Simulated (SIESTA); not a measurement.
Input and output of a self-consistent single point for a (110) slab of Ta (cut from a parent of space group no. 229; 4 atoms in the cell) (SIESTA).

Method of the run: SIESTA 5.4.2 with GGA PBE, numerical atomic orbitals DZP, PseudoDojo PBE standard norm-conserving potentials (rewritten from UPF to PSML).

The change in words: vacuum of 3 angstrom (first run: 14 Å). Reference geometry:
```
Ta
1.0
    2.87217     0.00000     0.00000
   -3.82956     2.70791     0.00000
    0.00000     0.00000    21.03530
Ta
4
Direct
  0.00000   0.00000   0.33277
  0.00000   0.50000   0.44426
  0.00000   0.00000   0.55574
  0.00000   0.50000   0.66723
```

Reference input (self-consistent single point, DFT, GGA PBE, numerical atomic orbitals DZP, PseudoDojo PBE standard norm-conserving potentials (rewritten from UPF to PSML)): XC.functional = GGA; XC.authors = PBE; potentials = PseudoDojo PBE standard; PAO.BasisSize = DZP; PAO.EnergyShift = 0.01 Ry; MeshCutoff = 300 Ry; kgrid.MonkhorstPack = 9 9 1; OccupationFunction = MP; OccupationMPOrder = 0; ElectronicTemperature = 0.1 eV; MaxSCFIterations = 150; SCF.Mixer.Method = Pulay. This run's input differs from it in these lines:

```diff
@@ -13,3 +13,3 @@
     -3.829564000    2.707911000    0.000000000
-     0.000000000    0.000000000   21.035303000
+     0.000000000    0.000000000   10.035299000
 %endblock LatticeVectors
@@ -17,6 +17,6 @@
 %block AtomicCoordinatesAndAtomicSpecies
-     0.000000000    0.000000000   13.228086502  1
-     1.809206784    2.558605080   17.659682707  1
-    -1.809206784    5.117210160   22.091278912  1
-     1.809206784    2.558605080   26.522875117  1
+     0.000000000    0.000000000    2.834582029  1
+     1.809206784    2.558605080    7.266176585  1
+    -1.809206784    5.117210160   11.697790104  1
+     1.809206784    2.558605080   16.129384660  1
 %endblock AtomicCoordinatesAndAtomicSpecies
```

Output (repeated stretches shortened):

```
        iscf     Eharris(eV)        E_KS(eV)     FreeEng(eV)     dDmax    Ef(eV) dHmax(eV)
   scf:    1    -7079.817661    -7079.345870    -7079.372118  0.738420 -2.614618  8.834077
   scf:    2    -7073.253377    -7078.955549    -7078.984602  0.144200 -2.755913  9.897934
   scf:    3    -7081.452936    -7081.146499    -7081.173363  0.074531 -2.777690  4.581688
   scf:    4    -7083.598115    -7082.665172    -7082.694006  0.176754 -3.367050  0.259889
   scf:    5    -7082.693430    -7082.684170    -7082.712977  0.008226 -3.355985  0.245885
   [... 4 lines left out ...]
   scf:   10    -7082.687169    -7082.687169    -7082.715836  0.000260 -3.379336  0.004968
   scf:   11    -7082.687163    -7082.687166    -7082.715837  0.000037 -3.379404  0.005047
   scf:   12    -7082.687197    -7082.687182    -7082.715840  0.000517 -3.380650  0.000885
   scf:   13    -7082.687182    -7082.687182    -7082.715840  0.000008 -3.380653  0.000191
SCF Convergence by DM+H criterion
max |DM_out - DM_in|         :     0.0000083731
max |H_out - H_in|      (eV) :     0.0001907397
SCF cycle converged after 13 iterations

Using DM_out to compute the final energy and forces

siesta: E_KS(eV) =            -7082.6872

siesta: E_KS - E_eggbox =     -7082.6872

siesta: Atomic forces (eV/Ang):
     1    0.000000    0.000000   -1.424482
     2   -0.000000   -0.000000    0.002184
     3    0.000000   -0.000000   -0.002184
     4    0.000000    0.000000    1.424482
   Tot    0.000000   -0.000000   -0.000000
   Max    1.424482
   Res    0.581543    sqrt( Sum f_i^2 / 3N )
   Max    1.424482    constrained

Stress tensor Voigt[x,y,z,yz,xz,xy] (kbar):       95.10       87.63      144.66       -0.00       -0.00       -9.64
(Free)E + p*V (eV/cell)    -7088.0321
   [... lines left out ...]
siesta: FreeEng =     -7082.715840
   [... lines left out ...]
siesta:     0.059356   -0.006018   -0.000000
siesta:    -0.006018    0.054693   -0.000000
siesta:    -0.000000   -0.000000    0.090289

siesta: Cell volume =         78.050430 Ang**3

siesta: Pressure (static):
siesta:                Solid            Molecule  Units
siesta:          -0.00074184         -0.00120775  Ry/Bohr**3
siesta:          -0.06811272         -0.11089082  eV/Ang**3
siesta:        -109.12861343       -177.66668216  kBar
```

The run converged in 13 iterations. Against the reference run the free energy falls by 594 meV/atom and the largest force goes from 0.608 to 1.424 eV/Å.

The starting cell has typed, rounded lattice constants, without a prior relaxation at this level. The slab is cut from that crystal, and its faces are unrelaxed. Its lattice was rescaled by up to half a per cent. Spin polarisation is off. Values carry the incompleteness of an atom-centred basis. Forces in this geometry exceed 1 eV/Å.

Cost on one core of a shared machine: roughly 70 s.
